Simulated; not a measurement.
Checking a run of the unnamed code on Ti3AlC2 (P6_3/mmc, 12 atoms in the cell). The aim is a self-consistent single point with DFT, LDA (PW92), plane waves, default PAW files made with PBE.

The input file:

Unnamed-code input:
```yaml
crystal:
  lattice:
    - [3.123917, 0.000000, 0.000000]
    - [-1.561958, 2.705391, 0.000000]
    - [0.000000, 0.000000, 19.046537]
  atoms:
    - { symbol: Ti, position: [0.000000, 0.000000, 0.000000] }
    - { symbol: Ti, position: [0.000000, 0.000000, 0.500000] }
    - { symbol: C, position: [0.333333, 0.666667, 0.570100] }
    - { symbol: C, position: [0.666667, 0.333333, 0.070100] }
    - { symbol: C, position: [0.333333, 0.666667, 0.929900] }
    - { symbol: C, position: [0.666667, 0.333333, 0.429900] }
    - { symbol: Ti, position: [0.333333, 0.666667, 0.129000] }
    - { symbol: Ti, position: [0.666667, 0.333333, 0.629000] }
    - { symbol: Ti, position: [0.333333, 0.666667, 0.371000] }
    - { symbol: Ti, position: [0.666667, 0.333333, 0.871000] }
    - { symbol: Al, position: [0.000000, 0.000000, 0.250000] }
    - { symbol: Al, position: [0.000000, 0.000000, 0.750000] }
basis:
  ecutwfc: 125.0 eV
kpoints:
  mp_grid: { grid: [12, 12, 2] }
hamiltonian:
  xc: lda
  pseudopotentials: { kind: paw }
scf:
  occupations: { method: methfessel_paxton, width: 0.136 eV }
output:
  forces: true
  eigenvalues: true
  stress: true
```

Output, abridged:

```
   [... lines left out ...]
Crystal: 12 atoms, lattice volume = 160.970 Å³
Basis set: ecut = 125 eV, 497 PW (Γ)
Bands: 59, of which v1, the nominal top of the filled ones, is band 47 counted from 1 (46 counted from 0)
Symmetry: 24 space group operations
Space group: P63/mmc (ITA 194), of the structure as read, at distance tolerance 5.4e-5 Å
k-points: 38 of 288
PAW frozen core: Ti, regenerated for the run's functional, and the local potential with it
PAW frozen core: C, regenerated for the run's functional, and the local potential with it
PAW frozen core: Al, regenerated for the run's functional, and the local potential with it
Initial density: superposition of atomic densities (neutral atoms: chi_scale 0, normalization atom), corrected by the library's trained network
Initial wavefunctions: pseudopotential atomic-orbital guess
Eigensolver: davidson
Functional: x = slater, c = lda
SCF iter   1: F=—  HF=-16477.824758 eV  |F-HF|=—  |Δ(HF+E_count)|=         —  Δρ=3.02e-1  dr2=1.08e2  ethr=1.77e-3  ⟨swp⟩=6.2  Hψ=9352  notcnv=0  defer=7
all-band conjugate gradients solve this SCF's bands
preconditioner: auto → Kerker (q_TF=auto, 2.494 Å⁻¹)
SCF iter   2: F=—  HF=-16425.032167 eV  |F-HF|=—  |Δ(HF+E_count)|=    5.28e1  S|Δr|=    0.00e0  Δρ=1.58e-1  dr2=2.96e1  ethr=1.77e-3  ⟨swp⟩=3.5  Hψ=5392  notcnv=0  defer=202
   [... lines left out ...]
SCF iter   7: F=—  HF=-16407.954278 eV  |F-HF|=—  |Δ(HF+E_count)|=   3.62e-5  S|Δr|=    0.00e0  Δρ=4.22e-5  dr2=8.91e-6  ethr=1.42e-7  ⟨swp⟩=2.0  Hψ=2932  notcnv=0  defer=180
SCF iter   8: F=—  HF=-16407.954277 eV  |F-HF|=—  |Δ(HF+E_count)|=   1.30e-6  S|Δr|=    0.00e0  Δρ=1.10e-5  dr2=3.85e-7  ethr=9.48e-9  ⟨swp⟩=2.1  Hψ=2885  notcnv=0  defer=180
SCF iter   9: F=-16407.954277 eV  HF=-16407.954277 eV  |F-HF|=2.43e-8  |Δ(HF+E_count)|=   9.17e-8  S|Δr|=    0.00e0  Δρ=2.87e-6  dr2=3.01e-8  ethr=1.06e-10  ⟨swp⟩=12.0  Hψ=9668  notcnv=0
SCF 1 converged in 9 iterations: F = -16407.954277 eV  dr2 = 3.01e-8
Stability not checked (fill_not_monotonic)
Free energy (F): -16407.954277 eV
Internal energy: -16407.951822 eV  (E = F + TS)
E sigma→0 (E₀):  -16407.953663 eV
Entropy (-TS):   -0.002454 eV (-0.205 meV/atom)
Fermi energy:    12.590161 eV
--- Forces (eV/Å), atoms counted from 1 ---
  atom   1  Ti    -0.00000000     0.00000000     0.00000000
  atom   2  Ti    -0.00000000     0.00000000    -0.00000000
  atom   3  C     -0.00000000    -0.00000000    -0.15655767
   [... lines left out ...]
  atom  12  Al    -0.00000000    -0.00000000    -0.00000000
--- Stress (GPa, compression-positive) ---
        3.965243       0.000000       0.000000
        0.000000       3.965243       0.000000
        0.000000       0.000000       8.711821
  P = ⅓ Tr σ = 5.5474 GPa (55.474 kbar)
  The stress holds the Pulay correction. Without it, at fixed plane waves, as pw.x and ABINIT print it: P = -654.5887 GPa
```

Question: Can these results be used? Check the input.

Answer: The run is not sound. The fault is a basis or grid far too coarse for these potentials. Far below the cutoff that the potentials were made for, the basis cannot represent the orbitals near the nuclei, and energies, forces and above all the stress go wrong. To fix it, restore the cutoff that the potentials need and check convergence. The run converged in 9 iterations without an error; against the sound input the free energy rises by 25.1 eV/atom, the pressure goes from -17.99 to 5.55 GPa and the largest force goes from 1.362 to 1.321 eV/Å. The similar size is misleading, since the forces on the C atoms and on the Ti atoms that feel one all point the opposite way. At a fixed set of plane waves, without the program's Pulay estimate, the pressure is -654.59 GPa against -18.18 GPa.

An input that runs soundly differs in these lines (not the only fix; some lines may just follow from the change or write a value another way):
```diff
-basis:
-  ecutwfc: 125.0 eV
```

With that input, the run converged in 7 iterations: free energy E − TS (on the zero of these files) -16708.7339 eV; Fermi level (on the code's own zero) 11.24 eV; pressure -17.99 GPa; largest force (vector length) 1.362 eV/Å (DFT, LDA (PW92), plane waves, default PAW files made with PBE).

On the sound input: the starting cell comes from a database of published, mostly measured structures (it also holds non-ambient and calculated ones), without a prior relaxation at this level. Its lattice was rescaled by a random factor within 2.5 % of one. Spin polarisation is off. With a pressure of about -18 GPa the cell is away from its equilibrium volume at this level. Forces in this geometry exceed 1 eV/Å. The unnamed code's pressure includes its estimate of the finite-basis (Pulay) stress.
